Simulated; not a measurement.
Start of a relaxation of a free triangular strip chain of Hf atoms:

```
CELL_PARAMETERS angstrom
     13.50000     0.00000     0.00000
      0.00000    11.00000     0.00000
      0.00000     0.00000     2.80800
ATOMIC_POSITIONS crystal
  Hf 0.41333 0.50000 0.00000
  Hf 0.58667 0.50000 0.50000
```
Starting moments (μB, in the order of the record's atoms Hf Hf): 0.5 0.5.

These are PBE (plane waves to 420 eV, PAW) values and carry that method's errors. Mesh 1×1×108. Collinear spin, started with parallel moments. It repeats along c; a and b span vacuum. A hypothetical model. Values not marked SOC lack spin–orbit coupling. Fermi–Dirac width 0.02 eV. Atoms and the period are free.

**Question.** What does it relax into, and how much energy is released?

**Answer.** The free energy falls by 0.032 eV a period.

```
CELL_PARAMETERS angstrom
     13.50000     0.00000     0.00000
      0.00000    11.00000     0.00000
      0.00000     0.00000     2.89963
ATOMIC_POSITIONS crystal
  Hf 0.41481 0.50000 0.00000
  Hf 0.58519 0.50000 0.50000
```
